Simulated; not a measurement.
Consider HfO₂ in the fluorite structure (space group Fm-3m, No. 225; a = 5.0976 Å). Axes: x, y, z lie along the cube axes.

Computed with PBE (plane waves to 420 eV, PAW, no SOC).

Strains are applied to the cell and any free atomic positions relax.

One change was made to it. Results:

The pressure (mean of the normal stresses, compression positive) is nearly the same (0.00 GPa against 0.01 GPa); the band gap remains 3.75 eV; the shortest interatomic distance shrinks by 0.003 Å to 2.204 Å.

### Question
Name the change that was made.
A. tensor shear ε_xy = +2.00 %
B. tensor shear ε_xy = +1.71 %
C. tensor shear ε_xy = +0.29 %
D. tensor shear ε_xy = +1.43 %
E. tensor shear ε_xy = +1.14 %

### Answer
C, tensor shear ε_xy = +0.29 %. For comparison, the shortest interatomic distance in the other runs: tensor shear ε_xy = +1.14 % gives 2.195 Å; tensor shear ε_xy = +2.00 % gives 2.186 Å; tensor shear ε_xy = +1.43 % gives 2.192 Å; tensor shear ε_xy = +1.71 % gives 2.189 Å.

With Hf present, leaving out spin-orbit coupling can change the band edges. Whether these cells are dynamically stable was not tested. This is not the structure that HfO2 has at room temperature and ambient pressure.

The program is a code for electronic structure.
